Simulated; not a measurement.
A computed series for Na3Sb: response to strain

Consider Na3Sb (space group P6_3/mmc, No. 194).

```
Na3Sb
1.0
    5.31225     0.00000     0.00000
   -2.65612     4.60054     0.00000
    0.00000     0.00000     9.45285
Sb Na
2 6
Direct
  0.33333   0.66667   0.25000
  0.66667   0.33333   0.75000
  0.00000   0.00000   0.25000
  0.00000   0.00000   0.75000
  0.33333   0.66667   0.58243
  0.66667   0.33333   0.08243
  0.33333   0.66667   0.91757
  0.66667   0.33333   0.41757
```

Cartesian axes are those of the cell as printed.

Strains are applied to the cell and any free atomic positions relax; under biaxial strain the out-of-plane vector relaxes too.

Computed with Kohn–Sham DFT with the PBEsol functional, run with PAW and 420 eV plane waves, no SOC.

```tsv
biaxial strain, plane normal [001], relaxed out of plane (%)	out-of-plane strain (%)
0	0.00
0.75	-0.14
1.5	?
2.25	-0.39
3	-0.50
```

### Question
Fit ε⊥ = −νε + γε² (strains in %) to the rows shown and predict the withheld row.

### Answer
Least squares on the printed values gives ν = 0.19 (the biaxial Poisson response) and γ = 0.009 (largest residual 0.00 %); this predicts -0.27 %, and the run gives -0.27 %, in agreement.

Stability against distortions was not tested.
